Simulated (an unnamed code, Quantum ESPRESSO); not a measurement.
An unnamed-code input for a self-consistent single point of YSi3Ir (I4mm, 5 atoms in the cell) (DFT, PBEsol, plane waves, PAW files made with PBE):

Unnamed-code input:
```yaml
crystal:
  lattice:
    - [-2.132810, 2.132810, 4.997204]
    - [2.132810, -2.132810, 4.997204]
    - [2.132810, 2.132810, -4.997204]
  atoms:
    - { symbol: Y, position: [0.998340, 0.998340, 0.000000] }
    - { symbol: Si, position: [0.414320, 0.414320, 0.000000] }
    - { symbol: Si, position: [0.264670, 0.764670, 0.500000] }
    - { symbol: Si, position: [0.764670, 0.264670, 0.500000] }
    - { symbol: Ir, position: [0.652010, 0.652010, 0.000000] }
basis:
  ecutwfc: 30.9 Ry
kpoints:
  mp_grid: { grid: [9, 9, 9] }
hamiltonian:
  xc: pbesol
  pseudopotentials: { paw: { folder: ./paw }, kind: paw }
scf:
  occupations: { method: fermi_dirac, width: 0.0073 Ry }
output:
  forces: true
  eigenvalues: true
  stress: true
```

**Question.** Translate this input to Quantum ESPRESSO.

**Answer.** This is the input that was run; spellings and numerical settings could be chosen otherwise.

```fortran
&CONTROL
   calculation = 'scf',
   outdir = './work',
   pseudo_dir = './',
   tprnfor = .true.,
   tstress = .true.,
/
&SYSTEM
   ibrav = 7,
   celldm(1) = 8.0608535517,
   celldm(3) = 2.343014145658,
   nat = 5,
   ntyp = 3,
   ecutwfc = 40,
   ecutrho = 320,
   occupations = 'smearing',
   smearing = 'fd',
   degauss = 0.0073499,
/
&ELECTRONS
   conv_thr = 1.0d-10,
/
ATOMIC_SPECIES
Y     88.9058  y_pbesol_v1.4.uspp.F.UPF
Si    28.0850  si_pbesol_v1.uspp.F.UPF
Ir   192.2170  ir_pbesol_v1.2.uspp.F.UPF
ATOMIC_POSITIONS {crystal}
Y     0.0000000000    0.9983400000    0.9983400000
Si    0.0000000000    0.4143200000    0.4143200000
Si   -0.5000000000    0.7646700000    0.2646700000
Si   -0.5000000000    0.2646700000    0.7646700000
Ir    0.0000000000    0.6520100000    0.6520100000
K_POINTS {automatic}
9 9 9  0 0 0
```

Basis settings and potentials, where a program has them, do not carry over. This input uses DFT, PBEsol, plane waves, GBRV 1.5 ultrasoft (PBESOL) pseudopotentials. The width in Ry is rounded to four decimals.

The starting cell comes from a database of computed structures (which also holds hypothetical and non-ambient phases and stackings), without a prior relaxation at this level. Its lattice was rescaled by a random factor within 2.5 % of one.
